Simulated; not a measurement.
**A self-consistent single point of Rb2NiF4 (I4mm, 7 atoms in the cell) with the unnamed code**

Level of theory: PBEsol, default PAW files made with PBE (plane waves; the unnamed code).

Input as run:

Unnamed-code input:
```yaml
crystal:
  lattice:
    - [-2.047981, 2.047981, 6.849256]
    - [2.047981, -2.047981, 6.849256]
    - [2.047981, 2.047981, -6.849256]
  atoms:
    - { symbol: Rb, position: [0.650130, 0.650130, 0.000000] }
    - { symbol: Rb, position: [0.353520, 0.353520, 0.000000] }
    - { symbol: Ni, position: [0.000000, 0.000000, 0.000000], spin: 2.0 }
    - { symbol: F, position: [0.000000, 0.500000, 0.500000] }
    - { symbol: F, position: [0.500000, 0.000000, 0.500000] }
    - { symbol: F, position: [0.853830, 0.853830, 0.000000] }
    - { symbol: F, position: [0.146170, 0.146170, 0.000000] }
basis:
  ecutwfc: 420.0
kpoints:
  mp_grid: { grid: [5, 5, 5] }
hamiltonian:
  xc: pbesol
  pseudopotentials: { kind: paw }
magnetization:
  spin_polarized: true
scf:
  occupations: { method: fermi_dirac, width: 0.01 }
output:
  forces: true
  eigenvalues: true
  stress: true
```

The program printed (abridged):

```
WARN dft: RAYON_NUM_THREADS=1 ignored (pool sized by the plan → 1); use --threads N
basis.fft_grid_basis auto: the FFT boxes are laid along the combinations [[1, 0, 1], [0, 1, 1], [0, 0, 1]] of the cell's own vectors, 4.096, 4.096 and 7.436 Å …
Pseudopotentials: kind: paw
Pseudopotential: Rb, paw, valence charge 9
Pseudopotential: Ni, paw, valence charge 18
Pseudopotential: F, paw, valence charge 7
Crystal: 7 atoms, lattice volume = 114.909 Å³
Basis set: ecut = 420 eV, 2235 PW (Γ), FFT grids on a1+a3, a2+a3, a3, exchange–correlation on 60×60×100 points (8 copies of the dense FFT grid, shifted against one another)
Bands: 40, of which v1, the nominal top of the filled ones, is band 32 counted from 1 (31 counted from 0)
Symmetry: 8 space group operations
Space group: I4mm (ITA 107), of the structure as read, at distance tolerance 4.9e-5 Å
Magnetic group: BNS 107.227 (UNI 887), of the structure as read, at distance tolerance 4.9e-5 Å
k-points: 18 of 125 (time reversal used)
PAW frozen core: Rb, regenerated for the run's functional, and the local potential with it
PAW frozen core: Ni, regenerated for the run's functional, and the local potential with it
PAW frozen core: F, regenerated for the run's functional, and the local potential with it
Initial density: superposition of atomic densities (chi_scale 0.1, normalization cell, long waves kept (reshape's long-wave potential 0.22 eV rms))
Starting moments: Σ|m| = 2 μB on 1 of 7 sites
Initial wavefunctions: pseudopotential atomic-orbital guess
Eigensolver: davidson
Functional: x = pbesol(κ = 0.804, μ = 0.12345679012345678), c = pbesol(β = 0.046)
SCF iter   1: F=—  HF=-15457.442087 eV  |F-HF|=—  |Δ(HF+E_count)|=         —  Δρ=2.23e-1 (↑1.14e-1 ↓2.23e-1)  dr2=8.86e1  dr2_m=7.03e0  M=0.193 μB ∫|m|=0.198 μB  β_m=0.30  ethr=3.10e-3  ⟨swp⟩=8.3  Hψ=6328  notcnv=0
Mixer restart at iter 1: flushing history
all-band conjugate gradients solve this SCF's bands
preconditioner: auto → Kerker (q_TF=auto, 2.475 Å⁻¹)
spin=Collinear: Kerker preconditioning applied to the charge; magnetization (m = ρ↑ − ρ↓) channel mixes plain (no charge-response kernel on spin).
SCF iter   2: F=—  HF=-15447.493037 eV  |F-HF|=—  |Δ(HF+E_count)|=    9.95e0  Δρ=4.42e-2 (↑2.66e-2 ↓4.42e-2)  dr2=5.39e0  dr2_m=3.57e-1  M=1.280 μB ∫|m|=1.290 μB  β_m=0.32  ethr=3.10e-3  ⟨swp⟩=3.9  Hψ=3910  notcnv=0  defer=93
SCF iter   3: F=—  HF=-15446.409573 eV  |F-HF|=—  |Δ(HF+E_count)|=    1.08e0  Δρ=2.93e-2 (↑2.11e-2 ↓2.93e-2)  dr2=2.51e0  dr2_m=2.67e-1  M=1.680 μB ∫|m|=1.696 μB  β_m=0.51  ethr=3.10e-3  ⟨swp⟩=3.0  Hψ=2646  notcnv=0  defer=113
SCF iter   4: F=—  HF=-15445.886935 eV  |F-HF|=—  |Δ(HF+E_count)|=   5.23e-1  Δρ=2.59e-2 (↑1.25e-2 ↓2.59e-2)  dr2=8.83e-1  dr2_m=2.66e-1  M=2.000 μB ∫|m|=2.033 μB  β_m=0.70  ethr=3.10e-3  ⟨swp⟩=2.8  Hψ=2572  notcnv=0  defer=114
SCF iter   5: F=—  HF=-15445.726116 eV  |F-HF|=—  |Δ(HF+E_count)|=   1.61e-1  Δρ=7.28e-3 (↑6.65e-3 ↓7.28e-3)  dr2=3.23e-1  dr2_m=4.95e-3  M=2.000 μB ∫|m|=2.048 μB  β_m=0.70  ethr=1.38e-3  ⟨swp⟩=2.8  Hψ=2705  notcnv=0  defer=118
SCF iter   6: F=—  HF=-15445.680320 eV  |F-HF|=—  |Δ(HF+E_count)|=   4.58e-2  Δρ=3.49e-3 (↑2.86e-3 ↓3.49e-3)  dr2=1.52e-1  dr2_m=1.06e-3  M=2.000 μB ∫|m|=2.047 μB  β_m=0.85  ethr=5.05e-4  ⟨swp⟩=2.2  Hψ=2065  notcnv=0  defer=118
SCF iter   7: F=—  HF=-15445.638181 eV  |F-HF|=—  |Δ(HF+E_count)|=   4.21e-2  Δρ=3.21e-3 (↑2.10e-3 ↓3.21e-3)  dr2=4.38e-2  dr2_m=2.88e-3  M=2.000 μB ∫|m|=2.049 μB  β_m=0.86  ethr=2.37e-4  ⟨swp⟩=3.7  Hψ=2736  notcnv=0  defer=105
   [... 3 lines left out ...]
SCF iter  11: F=—  HF=-15445.629167 eV  |F-HF|=—  |Δ(HF+E_count)|=   5.88e-5  Δρ=4.87e-4 (↑4.87e-4 ↓2.95e-4)  dr2=6.70e-4  dr2_m=2.70e-5  M=2.000 μB ∫|m|=2.050 μB  β_m=0.78  ethr=3.84e-6  ⟨swp⟩=2.4  Hψ=2792  notcnv=0  defer=103
SCF iter  12: F=—  HF=-15445.629294 eV  |F-HF|=—  |Δ(HF+E_count)|=   1.27e-4  Δρ=1.29e-4 (↑1.29e-4 ↓1.17e-4)  dr2=1.23e-4  dr2_m=1.11e-6  M=2.000 μB ∫|m|=2.050 μB  β_m=0.89  ethr=1.05e-6  ⟨swp⟩=3.0  Hψ=2621  notcnv=0  defer=103
SCF iter  13: F=—  HF=-15445.629436 eV  |F-HF|=—  |Δ(HF+E_count)|=   1.41e-4  Δρ=2.91e-5 (↑2.91e-5 ↓2.63e-5)  dr2=6.01e-6  dr2_m=8.43e-8  M=2.000 μB ∫|m|=2.050 μB  β_m=0.94  ethr=1.92e-7  ⟨swp⟩=2.8  Hψ=2515  notcnv=0  defer=103
SCF iter  14: F=—  HF=-15445.629288 eV  |F-HF|=—  |Δ(HF+E_count)|=   1.48e-4  Δρ=1.45e-5 (↑1.34e-5 ↓1.45e-5)  dr2=5.95e-7  dr2_m=2.56e-9  M=2.000 μB ∫|m|=2.050 μB  β_m=0.89  ethr=9.39e-9  ⟨swp⟩=2.0  Hψ=2557  notcnv=0  defer=103
SCF iter  15: F=—  HF=-15445.629288 eV  |F-HF|=—  |Δ(HF+E_count)|=   3.56e-7  Δρ=7.17e-6 (↑6.53e-6 ↓7.17e-6)  dr2=1.59e-7  dr2_m=2.74e-9  M=2.000 μB ∫|m|=2.050 μB  β_m=0.88  ethr=9.29e-10  ⟨swp⟩=2.0  Hψ=2282  notcnv=0  defer=103
SCF iter  16: F=-15445.629288 eV  HF=-15445.629288 eV  |F-HF|=4.00e-11  |Δ(HF+E_count)|=   1.12e-7  Δρ=3.97e-6 (↑3.97e-6 ↓3.81e-6)  dr2=4.50e-8  dr2_m=1.48e-10  M=2.000 μB ∫|m|=2.050 μB  ethr=1.56e-10  ⟨swp⟩=13.1  Hψ=7017  notcnv=0
SCF 1 converged in 16 iterations: F = -15445.629288 eV  dr2 = 4.50e-8
SCF converged after 16 iterations
Magnetization: 2.0000 μB (33.0000 up, 31.0000 down)
Absolute magnetization: 2.0486 μB (∫|ρ↑−ρ↓|, with the PAW one-centre terms)
Spin contamination: 0.0018 ħ² per cell (⟨S²⟩ above its minimum at these occupations)
Per-site moments (μB) at R_I (Å): [(0.0006444438931161625, 1.1510345939399997), (0.000499096938918796, 1.17165941607), (1.654226014601863, 0.8259534933539999), (0.0825284653005064, 0.8447921625000001), (0.08252846530050727, 0.8447921625000001), [...]
Free energy (F): -15445.629288 eV
Harris-Foulkes:  -15445.629288 eV  (|F-HF|=4.00e-11)
Internal energy: -15445.629288 eV  (E = F + TS)
E sigma→0 (E₀):  -15445.629288 eV
Fermi energy:    5.912372 eV
--- Per-component energies (eV) ---
  E_band       = -714.042437
  E_kinetic    = 1485.623943
  E_local      = -9823.480439  (includes V_loc(G=0)·N_el)
  E_nonlocal   = 1289.954964
  E_hartree    = 3993.090566
  E_xc         = -655.826099
  E_vxc        = -785.288108  (∫ρ·V_xc dr)
  E_paw        = -7511.014269  (= ΣΔE_a)
  E_vpaw       = -867.028015  (= ΣTr[D̂ρ^β])
  E_aug_tail   = 0.009050  (compensation charges beyond the density's cutoff)
  E_ewald      = -4224.601405
  E_core_change = 0.614401  (= ΣΔE_core)
  E_smearing   = -0.000000  (= −TS)
  E_closure    = 0.000000  (closes the sum)
  Σ components = -15445.629288   (vs F -15445.629288, Δ=0.00e0)
--- Forces (eV/Å), atoms counted from 1 ---
  atom   1  Rb     0.00000000     0.00000000    -0.25568786
  atom   2  Rb    -0.00000000    -0.00000000     0.15467748
  atom   3  Ni    -0.00000000    -0.00000000     0.03676398
  atom   4  F      0.00000000    -0.00000000     0.01569284
  atom   5  F      0.00000000     0.00000000     0.01569284
  atom   6  F     -0.00000000    -0.00000000     0.07194141
  atom   7  F      0.00000000     0.00000000    -0.03905874
  max |Σ_I F_I| component: 2.19e-5 eV/Å
--- Stress (GPa, compression-positive) ---
       -1.051443       0.000000      -0.000000
        0.000000      -1.051443      -0.000000
       -0.000000       0.000000      -1.261839
  P = ⅓ Tr σ = -1.1216 GPa (-11.216 kbar)
  The stress holds the Pulay correction. Without it, at fixed plane waves, as pw.x and ABINIT print it: P = -1.5821 GPa
--- Band table (eV; the first three rows and the last of 36) ---
  k-point 0 ↑: bands = ["-98.1123", "-58.6732", "-58.6732", "-58.5617", "-19.6331", "-19.5029", "-16.9382", "-16.5476", "-16.1294", "-16.0909", "-3.9722", "-3.6744", "-3.6744", "-3.5774", "-3.5774", "-3.5223", "0.4509", "0.4509", "0.7061", "1.0618", [...]
  k-point 1 ↑: bands = ["-98.1123", "-58.6733", "-58.6733", "-58.5617", "-19.5792", "-19.4887", "-16.8601", "-16.5925", "-16.1509", "-16.1187", "-4.0017", "-3.8533", "-3.6891", "-3.6411", "-3.5494", "-3.4555", "-0.1892", "0.1945", "0.7041", [...]
  k-point 2 ↑: bands = ["-98.1123", "-58.6734", "-58.6734", "-58.5617", "-19.5038", "-19.4749", "-16.7074", "-16.6636", "-16.1820", "-16.1283", "-4.1260", "-4.0397", "-3.8567", "-3.8466", "-3.7514", "-3.5542", "-1.0087", "-0.1932", "0.6002", [...]
  k-point 17 ↓: bands = ["-95.9737", "-56.5770", "-56.5768", "-56.4883", "-19.5634", "-19.5320", "-16.7625", "-16.4099", "-16.0284", "-15.9910", "-3.9089", "-3.7578", "-3.6905", "-3.5982", "-3.5892", "-3.4752", "0.3866", "0.7389", "1.2424", [...]
```

The run converged in 16 iterations.

The starting cell comes from a database of computed structures (which also holds hypothetical and non-ambient phases and stackings), without a prior relaxation at this level. Its lattice was rescaled by up to half a per cent. One atom was moved a little off its site on purpose. With one magnetic atom in the cell only a parallel order is possible. The unnamed code's pressure includes its estimate of the finite-basis (Pulay) stress.

Cost on one core of a shared machine: roughly 40 s.
